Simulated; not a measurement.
Cell and atoms of molten Si24O47H2: The frame is taken from the liquid, at a set temperature of 3200 K (mean kinetic temperature of the stretch 3232 K), run with the CHGNet potential and a short-range wall. O atoms were pushed apart under 1.9 Å during the dynamics, to hinder bonds among them. The volume is set by the preparation, not predicted. It is a model cell: composition and starting density were chosen by hand, and all elements were melted together. Formal charges leave 4 electrons over. The stretch lasted under a few ps.

```xyz
73
Lattice="10.1871 0.0000 0.0000 0.0000 10.1871 0.0000 0.0000 0.0000 10.1871" Properties=species:S:1:pos:R:3 pbc="T T T"
Si     8.3926     3.0225     7.7343
Si     6.3486     3.5039     0.0988
Si     3.4684     7.6688     5.9385
Si     3.7006     1.9948     5.0385
Si     0.9623     2.8173     7.9437
Si     3.2224     3.1068     0.1046
Si     1.7378     8.6883     9.1414
Si     2.0941     5.0969     2.0681
Si     5.3854     3.8095     4.6298
Si     9.2509     9.9078     0.5805
Si     7.7397     7.8838     9.9622
Si     6.2375     0.6821     3.3468
Si     5.4385     8.6563     1.5635
Si     0.9523     6.8760     6.9095
Si     9.7635     0.9808     5.7549
Si     0.1727     3.3438     3.8614
Si     8.2701     2.3326     1.7786
Si     9.5180     7.5825     2.0944
Si     8.1120     6.6631     7.0923
Si     5.0996     0.2658     7.1088
Si     4.4310     6.3714     3.3322
Si     3.7738     0.3425    10.0435
Si    10.1505     6.1426     4.6732
Si     7.2370     9.0253     5.8430
O      9.6245     4.7437     4.4369
O      8.6408    10.1293     4.9462
O      4.5974     0.7410     8.7132
O      3.2727     6.0340     2.3087
O      8.8966     9.3017     2.1866
O      3.7310     3.6432     5.1388
O      0.8332     6.1761     1.9755
O      8.6035     6.8998     1.0088
O      4.9649     1.5735     3.7148
O      7.0113     7.5793     6.1201
O      0.1983     2.1192     4.7221
O      4.1059     9.4103     0.8953
O      1.8405     2.7115     9.2323
O      1.7986     3.5361     3.2920
O      3.9422     9.2636     6.0533
O      7.1395     1.9572     2.7020
O      2.3936     0.1740     9.3226
O      1.0463     4.0111     6.8152
O      4.8701     4.1165     0.0136
O      0.3653     9.3004     0.0203
O      9.0394     1.4209     0.9192
O      8.5401     1.9029     6.4980
O      6.6638     9.8792     1.7847
O      5.4003     7.4928     2.7191
O      1.4016     5.7286     5.7272
O      6.8075    10.1284     7.2845
O      4.5978     1.4651     6.3884
O      2.2636     4.0727     1.1381
O      9.6515     7.1662     6.2604
O      7.8379     5.2596     6.4739
O      9.6641     2.7995     8.6657
O      9.4944     3.0315     2.4722
O      3.9192     6.8613     4.8123
O      6.1036     7.9034    10.1711
O      6.2986     9.7742     4.7806
O      0.6092     0.8915     6.9838
O      9.5012     7.4426     3.9002
O      2.6284     7.0447     7.2528
O      3.9950     1.7998     0.6928
O      5.4902     5.0161     3.4576
O      2.3141     7.3688     9.8947
O      7.9454     9.4548     9.9590
O      8.5635     7.1065     8.5566
O      7.2462     3.0706     8.8333
O      2.4967     1.1257     4.5011
O      7.4340     3.6514     1.2493
O      0.6294     7.9722     7.9631
H      2.5479     7.5938     0.8684
H      1.0624     3.8782     5.8311
```

Level of theory: PBE, scalar-relativistic without spin-orbit coupling (plane waves to 420 eV, PAW). Sampling: the zone centre alone; Fermi-Dirac width 0.1 eV; no spin polarisation.

Question: What static pressure (without the ions' kinetic part) does the frame have on this sampling and cutoff?

Answer: 1.67 GPa

Question: Which atoms bear the largest forces, and how large is the r.m.s. force component?

Answer: O52 (16.51 eV/Å along [0.24, -0.62, -0.75]), Si8 (13.63 eV/Å along [-0.57, 0.36, 0.74]), Si24 (11.68 eV/Å along [0.19, 0.98, -0.10]), O45 (10.27 eV/Å along [0.30, -0.74, -0.60]), Si3 (9.75 eV/Å along [-0.24, 0.65, 0.72]), Si16 (7.28 eV/Å along [0.20, 0.32, -0.93]), O57 (7.19 eV/Å along [0.30, -0.55, -0.78]), O40 (7.12 eV/Å along [-0.50, -0.55, 0.67]). The r.m.s. component is 2.97 eV/Å.
